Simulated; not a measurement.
Take KZnF₃ in the cubic perovskite structure (space group Pm-3m, No. 221) as the base.

```xyz
5
Lattice="4.1275 0.0000 0.0000 0.0000 4.1275 0.0000 0.0000 0.0000 4.1275" Properties=species:S:1:pos:R:3 pbc="T T T"
K      0.0000     0.0000     0.0000
Zn     2.0637     2.0637     2.0637
F      2.0637     0.0000     2.0637
F      0.0000     2.0637     2.0637
F      2.0637     2.0637     0.0000
```

Cartesian axes are those of the cell as printed.

Level of theory: Kohn–Sham DFT with the PBE functional, run with PAW and 420 eV plane waves, no SOC.

Strains are applied to the cell and any free atomic positions relax.

One change was made to it. Results:

```tsv
quantity	base	after
band gap	3.71 eV	3.71 eV
smallest direct gap	5.22 eV	5.21 eV
shortest interatomic distance	2.064 Å	2.064 Å
```

Q: Which change produced these results?
(A) tensor shear ε_xy = +1.67 %
(B) tensor shear ε_xy = +1.33 %
(C) tensor shear ε_xy = +0.33 %
(D) tensor shear ε_xy = +2.00 %

A: C, tensor shear ε_xy = +0.33 %. For comparison, the smallest direct gap in the other runs: tensor shear ε_xy = +2.00 % gives 5.14 eV; tensor shear ε_xy = +1.67 % gives 5.15 eV; tensor shear ε_xy = +1.33 % gives 5.17 eV.

Stability against distortions was not tested. Many cubic perovskites are stable only at high temperature; tilts and polar distortions were not tested.
